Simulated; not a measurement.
Starting structure for a constructed model of the (111)A surface of zinc-blende InSb, In-terminated, 2x2 Sb adatom at H3 (bottom of the slab: 3 H on 4 bottom sites).

```
CELL_PARAMETERS angstrom
      9.38685     0.00000     0.00000
     -4.69342     8.12925     0.00000
      0.00000     0.00000    31.50000
ATOMIC_POSITIONS crystal
  Sb 0.00000 0.00000 0.31341
  Sb 0.50000 0.00000 0.31341
  Sb 0.00000 0.50000 0.31341
  Sb 0.50000 0.50000 0.31341
  In 0.33333 0.16667 0.34382
  In 0.83333 0.16667 0.34382
  In 0.33333 0.66667 0.34382
  In 0.83333 0.66667 0.34382
  Sb 0.33333 0.16667 0.43506
  Sb 0.83333 0.16667 0.43506
  Sb 0.33333 0.66667 0.43506
  Sb 0.83333 0.66667 0.43506
  In 0.16667 0.33333 0.46548
  In 0.66667 0.33333 0.46548
  In 0.16667 0.83333 0.46548
  In 0.66667 0.83333 0.46548
  Sb 0.16667 0.33333 0.55672
  Sb 0.66667 0.33333 0.55672
  Sb 0.16667 0.83333 0.55672
  Sb 0.66667 0.83333 0.55672
  In 0.00000 0.00000 0.58713
  In 0.50000 0.00000 0.58713
  In 0.00000 0.50000 0.58713
  In 0.50000 0.50000 0.58713
  Sb 0.00000 0.00000 0.67838
  Sb 0.50000 0.00000 0.67838
  Sb 0.00000 0.50000 0.67838
  Sb 0.50000 0.50000 0.67838
  In 0.33333 0.16667 0.70879
  In 0.83333 0.16667 0.70879
  In 0.33333 0.66667 0.70879
  In 0.83333 0.66667 0.70879
  H  0.00000 0.00000 0.25753
  H  0.50000 0.00000 0.25753
  H  0.00000 0.50000 0.25753
  Sb 0.16667 0.33333 0.74247
```

All values below come from PBE (plane waves to 420 eV, PAW).

Slab: 36 atoms, 15.3 Å thick at the start with caps and adatoms; k 3x3x1, smearing 0.025 eV, dipole-corrected; 8 atoms held, the rest relaxed; symmetry of the start imposed; no spin (no spin-polarised run to compare, though such a face may carry moments), no spin-orbit, no U. Held atoms (counted from 1): 9, 10, 11, 12, 13, 14, 15, 16.

Question: Which atoms move most when this structure relaxes, how far, and what energy is gained?

Answer: the energy falls by 1.83 eV. In PBE it is, or lies within 0.01 eV a 1x1 cell of, the lowest of the 3 structures of its composition computed so far; subsurface sites and larger cells were not tried. Moves over a fifth of the largest (Å, atoms counted from 1):

| atom | Δx | Δy | Δz |
|---|---|---|---|
| Sb36 | 0.00 | 0.00 | 1.00 |
| In32 | 0.01 | 0.00 | -0.91 |
| Sb26 | 0.00 | 0.00 | 0.64 |
| Sb4 | 0.00 | 0.00 | -0.46 |
| In22 | 0.01 | 0.00 | 0.43 |
| In29 | -0.25 | 0.15 | 0.27 |
| In30 | 0.25 | 0.15 | 0.27 |
| In31 | 0.01 | -0.29 | 0.27 |
| H33 | -0.03 | 0.00 | 0.28 |
| H35 | -0.01 | -0.02 | 0.28 |
| H34 | 0.02 | 0.01 | 0.27 |
| Sb1 | 0.04 | -0.02 | 0.24 |
| Sb2 | -0.05 | -0.03 | 0.23 |
| Sb3 | 0.00 | 0.05 | 0.24 |
| In5 | 0.00 | 0.24 | 0.01 |
| In7 | 0.21 | -0.12 | 0.01 |
| In8 | -0.20 | -0.12 | -0.01 |

Path of the relaxation:

| step | E − E_final (eV) |
|---|---|
| 1 | 1.833 |
| 2 | 1.215 |
| 4 | 0.566 |
| 5 | 0.249 |
| 6 | 0.079 |
| 7 | 0.012 |
| 10 | 0.001 |
| 11 | 0.000 |
